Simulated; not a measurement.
Start of a relaxation of (Ti,Sn)O2 alloy cell Sn3TiO8 (hypothetical; Ti and Sn share the metal sites of a polar orthorhombic Pca2_1 parent structure), prepared with a machine-learned potential:

```xyz
24
Lattice="5.7564 0.0000 0.0005 0.0000 9.5600 0.0000 -0.0012 0.0000 5.2159" Properties=species:S:1:pos:R:3 pbc="T T T"
Sn     3.3463     3.6143     1.5368
Ti     3.2984     8.3366     1.5271
Sn     5.3006     3.6158     4.1490
Sn     5.2351     8.3434     4.1440
Sn     2.4224     1.1642     4.1488
Sn     2.3569     5.9966     4.1437
Sn     0.4681     1.1657     1.5366
Ti     0.4202     6.0034     1.5269
O      4.9990     4.7415     0.6888
O      4.9044     9.4334     0.6611
O      3.6982     4.6968     3.2813
O      3.6821     9.3969     3.1601
O      0.8200     0.0832     3.2810
O      0.8039     4.9431     3.1598
O      2.1208     0.0385     0.6886
O      2.0262     4.9066     0.6609
O      2.0392     2.2860     2.4422
O      2.1576     7.1115     2.3588
O      0.8666     2.2979    -0.1645
O      0.7619     7.0227    -0.1221
O      3.7447     2.4821    -0.1642
O      3.6401     7.3173    -0.1218
O      4.9174     2.4940     2.4424
O      5.0358     7.2285     2.3590
```

Level of theory: PBE (plane waves to 420 eV, PAW). Scalar-relativistic, without spin–orbit coupling; the runs are not spin-polarised. Its k-point mesh 4×2×4, Fermi–Dirac width 0.01 eV.

Held fixed: nothing of the cell; free forces relaxed under 0.03 eV/Å.

Problem. What does it relax into, and how much energy is released?

Solution. The energy falls by 0.030 eV, and the end has space group Pc, which the start had and the run cannot lower.

```xyz
24
Lattice="5.7754 0.0000 -0.0029 0.0000 9.4988 0.0000 -0.0042 0.0000 5.1972" Properties=species:S:1:pos:R:3 pbc="T T T"
Sn     3.3360     3.5915     1.5346
Ti     3.2980     8.2915     1.5139
Sn     5.3284     3.5907     4.1268
Sn     5.2592     8.2848     4.1257
Sn     2.4407     1.1587     4.1283
Sn     2.3715     5.9635     4.1272
Sn     0.4483     1.1579     1.5360
Ti     0.4103     5.9567     1.5153
O      5.0157     4.7102     0.6858
O      4.9197     9.3652     0.6556
O      3.7136     4.6768     3.2659
O      3.7029     9.3386     3.1450
O      0.8259     0.0727     3.2673
O      0.8152     4.9096     3.1465
O      2.1280     0.0392     0.6873
O      2.0320     4.8830     0.6570
O      2.0340     2.2798     2.4352
O      2.1589     7.0704     2.3513
O      0.8674     2.2845    -0.1601
O      0.7748     6.9783    -0.1253
O      3.7551     2.4650    -0.1615
O      3.6625     7.2700    -0.1267
O      4.9217     2.4696     2.4338
O      5.0466     7.1779     2.3498
```
